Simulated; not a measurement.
Start of a relaxation of PtTe2 on InS (PtTe2 octahedral (1T); with S of the lower layer towards Te of the upper; InS a predicted or substrate-bound sheet, here free; layers strained to one cell):

```
CELL_PARAMETERS angstrom
      3.87341     0.00000     0.00000
     -1.93670     3.35447     0.00000
      0.00000     0.00000    29.08000
ATOMIC_POSITIONS crystal
  S  0.66667 0.33333 0.30949
  In 0.33333 0.66667 0.35041
  In 0.33333 0.66667 0.44739
  S  0.66667 0.33333 0.48831
  Te 0.00000 0.00000 0.59491
  Pt 0.66667 0.33333 0.64271
  Te 0.33333 0.66667 0.69051
```

These are PBE (plane waves to 420 eV, PAW) values and carry that method's errors. No spin–orbit coupling. Its k-point mesh 12×12×1, Fermi–Dirac width 0.05 eV. A dipole correction is on.

Without a dispersion term the force test is met over a range of spacings. Held fixed: the whole cell; free forces relaxed under 0.012 eV/Å.

**Question.** What does it relax into, and how much energy is released?

**Answer.** The energy falls by 0.120 eV, and the end has space group P3m1, which the start had and the run cannot lower; the largest move of an atom within the cell is 0.718 Å (Te7).

```
CELL_PARAMETERS angstrom
      3.87341     0.00000     0.00000
     -1.93670     3.35447     0.00000
      0.00000     0.00000    29.08000
ATOMIC_POSITIONS crystal
  S  0.66667 0.33333 0.29253
  In 0.33333 0.66667 0.33389
  In 0.33333 0.66667 0.43106
  S  0.66667 0.33333 0.47257
  Te 0.00000 0.00000 0.61390
  Pt 0.66667 0.33333 0.66455
  Te 0.33333 0.66667 0.71522
```
